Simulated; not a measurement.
A computed series for SnS2: response to strain

Consider SnS2 in the CdI2 type structure (space group P-3m1, No. 164; a = 3.6694 Å, c = 5.8062 Å; layered, stacked along the Cartesian z axis). Axes: x lies along a and z along c of the hexagonal cell.

Strains are applied to the cell and any free atomic positions relax; under biaxial strain the out-of-plane vector relaxes too; under stress the whole cell relaxes.

Level of theory: PBE-D3(BJ), PAW, cutoff 420 eV, scalar-relativistic without spin-orbit coupling.

Notes on the quantities. pressure: mean of the normal stresses, compression positive.

| change | gap character | pressure | smallest direct gap | volume per atom | band gap |
|---|---|---|---|---|---|
| base | indirect, K–Γ (87 % along) → k = (0, 0.400, 1/3) in the run's primitive reciprocal basis | 0.00 GPa | 1.70 eV | 22.57 Å³ | 1.27 eV |
| biaxial strain −4.10 %, plane normal [001], relaxed out of plane | indirect, k = (0, 0.100, 0.167) in the run's primitive reciprocal basis → L–M (17 % along) | 4.80 GPa | 1.88 eV | 21.42 Å³ | 1.29 eV |
| biaxial strain −3.86 %, plane normal [001], relaxed out of plane | indirect, k = (0, 0.100, 0.167) in the run's primitive reciprocal basis → L–M (17 % along) | 4.47 GPa | 1.89 eV | 21.50 Å³ | 1.31 eV |
| biaxial strain −3.59 %, plane normal [001], relaxed out of plane | indirect, k = (0, 0.100, 0.167) in the run's primitive reciprocal basis → L–M (33 % along) | 4.11 GPa | 1.89 eV | 21.58 Å³ | 1.33 eV |
| biaxial strain +2.30 %, plane normal [001], relaxed out of plane | indirect, Γ → k = (0, 0.400, -1/3) in the run's primitive reciprocal basis | -2.02 GPa | 1.10 eV | 23.08 Å³ | 0.99 eV |
| isotropic strain −2.12 % | – | 3.33 GPa | 1.97 eV | 21.16 Å³ | 1.22 eV |
| uniaxial strain ε_yy = −1.62 % | indirect, Γ–C (20 % along) → k = (0, -1/2, 1/3) in the run's primitive reciprocal basis | 0.98 GPa | 1.86 eV | 22.20 Å³ | 1.23 eV |
| uniaxial strain ε_zz = +3.14 % | indirect, K–Γ (73 % along) → L–M (33 % along) | -0.46 GPa | 1.86 eV | 23.28 Å³ | 1.42 eV |
| uniaxial stress, 8 GPa tension along x | indirect, Γ → k = (0, -1/2, 0.167) in the run's primitive reciprocal basis | – | 0.71 eV | 23.27 Å³ | 0.34 eV |
| tensor shear ε_xy = +3.91 % | indirect, k = (0.100, 0.100, 0) in the run's primitive reciprocal basis → k = (0.400, -0.400, 1/3) in the run's primitive reciprocal basis | 0.27 GPa | 1.67 eV | 22.53 Å³ | 0.97 eV |

Gaps are Kohn–Sham eigenvalue differences; semilocal functionals usually give less than the measured gap. Stability under load was not tested beyond the relaxation. k-point labels follow each cell's own Brillouin zone.
